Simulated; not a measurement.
ZnTe, response to strain

The parent structure is ZnTe in the zinc blende structure (space group F-43m, No. 216).

```xyz
2
Lattice="0.0000 3.0573 3.0573 3.0573 0.0000 3.0573 3.0573 3.0573 0.0000" Properties=species:S:1:pos:R:3 pbc="T T T"
Te     4.5860     4.5860     4.5860
Zn     0.0000     0.0000     0.0000
```

Cartesian axes are those of the cell as printed.

Strains are applied to the cell and any free atomic positions relax; under biaxial strain the out-of-plane vector relaxes too.

Method: r2SCAN (PAW; 500 eV plane waves; spin-orbit coupling left out), earlier PAW set.

Notes on the quantities. pressure: mean of the normal stresses, compression positive; electron mass: principal values.

| case | pressure | electron mass | shortest interatomic distance |
|---|---|---|---|
| base | 0.1 kbar | 0.11 mₑ (at Γ) | 5.004 bohr |
| biaxial strain −0.34 %, plane normal [001], relaxed out of plane | 1.6 kbar | 0.11 mₑ (at Γ) | 4.998 bohr |
| biaxial strain −1.76 %, plane normal [110], relaxed out of plane | 11.9 kbar | 0.10, 0.12, 0.13 mₑ (at Γ) | 4.951 bohr |
| isotropic strain −2.09 % | 36.4 kbar | 0.12 mₑ (at Γ) | 4.899 bohr |
| isotropic strain −1.97 % | ? | 0.12 mₑ (at Γ) | 4.905 bohr |
| uniaxial strain ε_yy = −5.43 % | 31.0 kbar | 0.12 mₑ (at Γ) | 4.915 bohr |
| uniaxial strain ε_yy = −5.35 % | 30.5 kbar | 0.12 mₑ (at Γ) | 4.916 bohr |
| uniaxial strain ε_yy = +1.59 % | -7.5 kbar | 0.11 mₑ (at Γ) | 5.030 bohr |
| uniaxial strain ε_zz = +4.85 % | -21.3 kbar | 0.10 mₑ (at Γ) | 5.086 bohr |
| tensor shear ε_yz = +1.95 % | 0.3 kbar | 0.100, 0.11, 0.12 mₑ (at Γ) | 4.981 bohr |

Q: What belongs in the blanks?

A: 
- isotropic strain −1.97 %, pressure: 34.0 kbar

With Te present, leaving out spin-orbit coupling can change the band edges. The levels and masses belong to the bands next to the band gap. Effective masses come from finite differences of ±0.01 Å⁻¹. One number stands for values within 4 % of each other. Stability against distortions was not tested.
